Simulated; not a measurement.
N on the 1x1 (111) surface of fcc Pt, one in a 2x2 cell, energies for each (27.3 Å²). Energies are against ½ N2(g), without zero-point or thermal terms; each row is named by its start.

Computed with PBE (plane waves to 420 eV, PAW).

Slab: 17 atoms, 6.9 Å thick at the start under the adsorbate (thin: gaps and levels are the slab's own); k 6x6x1, smearing 0.1 eV, dipole-corrected; 8 atoms held, the rest relaxed; each run with such symmetry as its start has; spin where the adsorbate may keep a moment, no spin-orbit, no U, no dispersion correction.

A negative adsorption energy means that the adsorbate is more stable on the surface than in its reference. Heights count from the host atoms within 0.3 Å of the top one.

| starting site | E_ads (eV) | height (Å) | nearest host atom (Å) | bonded to | Δ work function (eV) | lateral drift (Å) | moment (μB) |
|---|---|---|---|---|---|---|---|
| top Pt | (withheld) | 1.75 | Pt 1.75 | Pt | 0.49 | 0.0 | 1.5 |
| hollow Pt-Pt-Pt over Pt at depth 2.3 Å | 0.69 | 1.10 | Pt 1.96 | 3 Pt | 0.09 | 0.0 | – |
| hollow Pt-Pt-Pt over Pt at depth 4.6 Å | 0.41 | 1.06 | Pt 1.95 | 3 Pt | 0.09 | 0.0 | – |
| bridge Pt-Pt (span 2.8 Å) | 0.41 | 1.06 | Pt 1.95 | 3 Pt | 0.09 | 0.8 | – |

**Question.** Complete the blank.

**Answer.** 
- top Pt, E_ads (eV): 2.76
